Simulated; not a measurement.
Results of r²SCAN+rVV10 (PAW) for β-phase GaSe (model structure).

Rigid layers of the crystal as relaxed at this level are moved apart or together:

| run | k mesh | layer repeat (Å) | energy against free layers (meV/Å²) | gap on the mesh (eV) |
|---|---|---|---|---|
| 1 | 12×12×4 | 7.675 | -11.89 | 1.021 |
| 2 | 12×12×4 | 7.825 | -14.09 | 1.209 |
| 3 | 12×12×2 | 7.975 | -14.98 | 1.391 |
| 4 | 12×12×2 | 8.175 | -14.92 | 1.554 |
| 5 | 12×12×2 | 8.475 | -13.43 | 1.762 |
| 6 | 12×12×2 | 8.975 | -9.99 | 2.020 |
| 7 | 12×12×2 | 9.975 | -5.02 | 2.322 |
| 8 | 12×12×2 | 11.975 | -1.65 | 2.518 |

The lowest energy of these points lies at a layer repeat of 7.97 Å.

Spin–orbit coupling is not included.

A model structure was made by putting elements into a prototype or built by hand; it is no filed structure, need not be a known phase, and can be a saddle point held by its symmetry.

The program is a first-principles code.
